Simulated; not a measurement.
Input and output of a relaxation of the atoms for IrW (Pmma, lowered to Pmm2 at the start by one displaced atom; 4 atoms in the cell).

Computed with LDA (PW92), default PAW files made with PBE (plane waves).

The change in words: one atom moved by 0.15 angstrom; relax: default → atoms; relax.f_tol: default → 0.001 eV/Å. Reference geometry:
```
CELL_PARAMETERS angstrom
      4.48288     0.00000     0.00000
      0.00000     2.78128     0.00000
      0.00000     0.00000     4.83960
ATOMIC_POSITIONS crystal
  Ir 0.25000 0.50000 0.32243
  Ir 0.75000 0.50000 0.67757
  W  0.25000 0.00000 0.82738
  W  0.75000 0.00000 0.17262
```

Reference input (self-consistent single point, DFT, LDA (PW92), plane waves, default PAW files made with PBE): basis.ecutwfc = 30.9 Ry; kpoints.mp_grid.grid = 8 12 7; hamiltonian.xc = lda; hamiltonian.pseudopotentials = {kind: paw} (the program's default PAW files); scf.occupations.method = gaussian; scf.occupations.width = 0.0073 Ry. This run's input differs from it in these lines:

```diff
@@ -7,3 +7,3 @@
   atoms:
-    - { symbol: Ir, position: [0.25000000, 0.50000000, 0.32243000] }
+    - { symbol: Ir, position: [0.25000000, 0.50000000, 0.35342400] }
     - { symbol: Ir, position: [0.75000000, 0.50000000, 0.67757000] }
@@ -20,2 +20,4 @@
   occupations: { method: gaussian, width: 0.0073 Ry }
+relax:
+  f_tol: 0.001
 output:
```

Output (repeated stretches shortened):

```
   [... SCF lines of the steps left out ...]
relax step   1: F+E_penalty+E_count = -43587.53783987 eV  Δ(F+E_penalty+E_count) = +0.000e0 eV  max|allowed force component| = 2.012e0 eV/Å  Δτ_max = 0.0000 Å  (6 SCF iters, dr2 threshold 1.00e-7 eV, accepted)
relax step   2: F+E_penalty+E_count = -43587.58727493 eV  Δ(F+E_penalty+E_count) = -4.944e-2 eV  max|allowed force component| = 1.385e0 eV/Å  Δτ_max = 0.1955 Å  (6 SCF iters, dr2 threshold 1.00e-4 eV, accepted)
relax step   3: F+E_penalty+E_count = -43587.68604677 eV  Δ(F+E_penalty+E_count) = -9.877e-2 eV  max|allowed force component| = 1.741e-1 eV/Å  Δτ_max = 0.0894 Å  (6 SCF iters, dr2 threshold 1.00e-4 eV, accepted)
relax step   4: F+E_penalty+E_count = -43587.68742916 eV  Δ(F+E_penalty+E_count) = -1.382e-3 eV  max|allowed force component| = 1.148e-2 eV/Å  Δτ_max = 0.0098 Å  (6 SCF iters, dr2 threshold 1.89e-6 eV, accepted)
relax step   5: F+E_penalty+E_count = -43587.68743388 eV  Δ(F+E_penalty+E_count) = -4.723e-6 eV  max|allowed force component| = 5.437e-3 eV/Å  Δτ_max = 0.0011 Å  (6 SCF iters, dr2 threshold 8.24e-9 eV, accepted)
relax step   6: F+E_penalty+E_count = -43587.68743694 eV  Δ(F+E_penalty+E_count) = -3.057e-6 eV  max|allowed force component| = 4.547e-4 eV/Å  Δτ_max = 0.0004 Å  (6 SCF iters, accepted)
the relaxation is at rest under the 4 symmetry operations that the run kept from its start: a minimum is not shown …
Free energy (F): -43587.687437 eV
Internal energy: -43587.675435 eV  (E = F + TS)
E sigma→0 (E₀):  -43587.681436 eV
Entropy (-TS):   -0.012002 eV (-3.000 meV/atom)
Fermi energy:    23.212916 eV
--- Forces (eV/Å), atoms counted from 1 ---
  atom   1  Ir     0.00000000     0.00000000     0.00017848
  atom   2  Ir     0.00000000     0.00000000    -0.00014945
  atom   3  W      0.00000000     0.00000000    -0.00045444
  atom   4  W      0.00000000     0.00000000     0.00042657
--- Stress (GPa, compression-positive) ---
      -14.803019       0.000000       0.000000
   [... lines left out ...]
--- Relaxed structure (6 steps of the walk, 6 accepted, 0 SCFs on fresh bases) ---
  F+E_penalty+E_count = -43587.68743694 eV   max|allowed force component| = 4.547e-4 eV/Å
  atoms:
    - { symbol: Ir, position: [0.25, 0.5, 0.3303892983492616] }
    - { symbol: Ir, position: [0.75, 0.5, 0.6851073955142453] }
    - { symbol: W, position: [0.25, 0.0, 0.8353491078254323] }
    - { symbol: W, position: [0.75, 0.0, 0.18014819831106077] }
```

The run converged.  The full log also holds: “iter 5 did not close the SCF: its close was put off for the readings that it lacked (scf_convergence_deferred on its scf_iter line)”. The full log also holds: “iter 5 did not close the SCF: its close was put off for the readings that it lacked (scf_convergence_deferred on its scf_iter line)”.

Summary of the result:
```
Property                                                  Value
-----------------------------------------------  --------------
Free energy E − TS (on the zero of these files)  -43587.6874 eV
Fermi level (on the code's own zero)                   23.21 eV
Pressure                                             -14.21 GPa
Relaxation steps                                              6
```

The starting cell comes from a database of computed structures (which also holds hypothetical and non-ambient phases and stackings), without a prior relaxation at this level. Its lattice was rescaled by up to half a per cent. For this run, on top of that: one atom moved by 0.15 angstrom. Spin polarisation is off. The relaxation keeps the symmetry of its start, so its end need not be a minimum. The program's pressure includes its estimate of the finite-basis (Pulay) stress.

Cost on one core of a shared machine: roughly 2 min.

Keys are those of the program.
